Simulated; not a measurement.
# (InP)16/(CdSe)2 zinc blende (110) superlattice on CdSe (CdSe held in this type, which need not be the stable form)

A (110) superlattice of 16 layers of InP and 2 of CdSe (both in the zinc blende type), in-plane lattice that of CdSe; the cell holds In16P16Cd2Se2 (CdSe held in this type, which need not be the stable form).

Calculation: PBE (plane waves to 420 eV, PAW). Scalar-relativistic, without spin–orbit coupling; PBE gaps are too small against experiment. Its k-point mesh 6×4×1, Fermi–Dirac width 0.01 eV.

```
Property                                                                                                                   Value
----------------------------------------------------------------------  --------------------------------------------------------
period                                                                                                                   37.33 Å
in-plane lattice vector                                                                                                  4.382 Å
strain of bulk InP held on this lattice, in plane and along the normal                           +3.99 and +3.96 %, then -2.18 %
PBE gap of the superlattice over the mesh and listed points off it      under 0.05 eV, a closing that PBE's small gaps can cause
```

```yaml
crystal:
  lattice:
    - [4.38166, 0.00000, 0.00000]
    - [0.00000, 6.19481, 0.00000]
    - [0.00000, 0.00000, 37.33379]
  atoms:
    - { symbol: In, position: [0.00000, 0.01552, 0.00178] }
    - { symbol: P, position: [0.50000, 0.24637, 0.99928] }
    - { symbol: In, position: [0.50000, 0.50150, 0.05436] }
    - { symbol: P, position: [0.00000, 0.74285, 0.05462] }
    - { symbol: In, position: [0.00000, 0.00203, 0.10985] }
    - { symbol: P, position: [0.50000, 0.24429, 0.10979] }
    - { symbol: In, position: [0.50000, 0.50185, 0.16496] }
    - { symbol: P, position: [0.00000, 0.74397, 0.16500] }
    - { symbol: In, position: [0.00000, 0.00222, 0.22016] }
    - { symbol: P, position: [0.50000, 0.24411, 0.22018] }
    - { symbol: In, position: [0.50000, 0.50215, 0.27535] }
    - { symbol: P, position: [0.00000, 0.74413, 0.27534] }
    - { symbol: In, position: [0.00000, 0.00218, 0.33052] }
    - { symbol: P, position: [0.50000, 0.24414, 0.33053] }
    - { symbol: In, position: [0.50000, 0.50218, 0.38571] }
    - { symbol: P, position: [0.00000, 0.74414, 0.38570] }
    - { symbol: In, position: [0.00000, 0.00218, 0.44088] }
    - { symbol: P, position: [0.50000, 0.24414, 0.44089] }
    - { symbol: In, position: [0.50000, 0.50218, 0.49607] }
    - { symbol: P, position: [0.00000, 0.74414, 0.49605] }
    - { symbol: In, position: [0.00000, 0.00215, 0.55124] }
    - { symbol: P, position: [0.50000, 0.24413, 0.55125] }
    - { symbol: In, position: [0.50000, 0.50222, 0.60643] }
    - { symbol: P, position: [0.00000, 0.74411, 0.60640] }
    - { symbol: In, position: [0.00000, 0.00185, 0.66163] }
    - { symbol: P, position: [0.50000, 0.24397, 0.66159] }
    - { symbol: In, position: [0.50000, 0.50203, 0.71673] }
    - { symbol: P, position: [0.00000, 0.74429, 0.71680] }
    - { symbol: In, position: [0.00000, 0.00150, 0.77222] }
    - { symbol: P, position: [0.50000, 0.24285, 0.77196] }
    - { symbol: In, position: [0.50000, 0.51552, 0.82481] }
    - { symbol: P, position: [0.00000, 0.74637, 0.82731] }
    - { symbol: Cd, position: [0.00000, 0.00185, 0.88134] }
    - { symbol: Se, position: [0.50000, 0.26455, 0.88403] }
    - { symbol: Cd, position: [0.50000, 0.50185, 0.94525] }
    - { symbol: Se, position: [0.00000, 0.76455, 0.94256] }
```
